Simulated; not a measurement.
## VBiO4, response to strain

Take VBiO₄ (space group I4_1/a, No. 88) as the base.

```yaml
crystal:
  lattice:
    - [-2.56072, 2.56072, 5.81064]
    - [2.56072, -2.56072, 5.81064]
    - [2.56072, 2.56072, -5.81064]
  atoms:
    - { symbol: Bi, position: [0.75000, 0.25000, 0.50000] }
    - { symbol: Bi, position: [0.00000, 0.00000, 0.00000] }
    - { symbol: V, position: [0.25000, 0.75000, 0.50000] }
    - { symbol: V, position: [0.50000, 0.50000, 0.00000] }
    - { symbol: O, position: [0.07979, 0.96784, 0.39016] }
    - { symbol: O, position: [0.57768, 0.68963, 0.60984] }
    - { symbol: O, position: [0.71784, 0.82768, 0.38805] }
    - { symbol: O, position: [0.43963, 0.32979, 0.61195] }
    - { symbol: O, position: [0.67021, 0.28216, 0.10984] }
    - { symbol: O, position: [0.17232, 0.56037, 0.89016] }
    - { symbol: O, position: [0.03216, 0.42232, 0.11195] }
    - { symbol: O, position: [0.31037, 0.92021, 0.88805] }
```

Cartesian axes are those of the cell as printed.

Strains are applied to the cell and any free atomic positions relax.

Calculations: r2SCAN, no spin-orbit coupling.

Notes on the quantities. pressure: mean of the normal stresses, compression positive; energy relative to the base: free energy F.

| change | volume per atom | band gap | pressure | largest internal atomic displacement | energy relative to the base |
|---|---|---|---|---|---|
| base | 12.70 Å³ | 2.46 eV | 0.00 GPa | – | 0 meV/atom |
| isotropic strain +1.48 % | 13.27 Å³ | 2.59 eV | -5.64 GPa | 0.021 Å | +10 meV/atom |
| isotropic strain +5.16 % | 14.77 Å³ | ___ | ___ | ___ | ___ |
| isotropic strain +5.34 % | 14.85 Å³ | 2.71 eV | -15.24 GPa | 0.073 Å | +119 meV/atom |
| uniaxial strain ε_xx = +3.53 % | 13.15 Å³ | 2.55 eV | -3.35 GPa | 0.101 Å | +8.0 meV/atom |
| uniaxial strain ε_zz = +4.00 % | 13.21 Å³ | 2.61 eV | -4.42 GPa | 0.031 Å | +10 meV/atom |

Fill in the withheld entries from the trend.


- isotropic strain +5.16 %, band gap: 2.72 eV
- isotropic strain +5.16 %, pressure: -14.93 GPa
- isotropic strain +5.16 %, largest internal atomic displacement: 0.070 Å
- isotropic strain +5.16 %, energy relative to the base: +112 meV/atom

Spin-orbit coupling, missing from the scalar runs, can matter with Bi. Whether these cells are dynamically stable was not tested. Trial moments set on V in the base died away, as expected for V⁵⁺ with its empty d shell. The final runs are not spin-polarised.
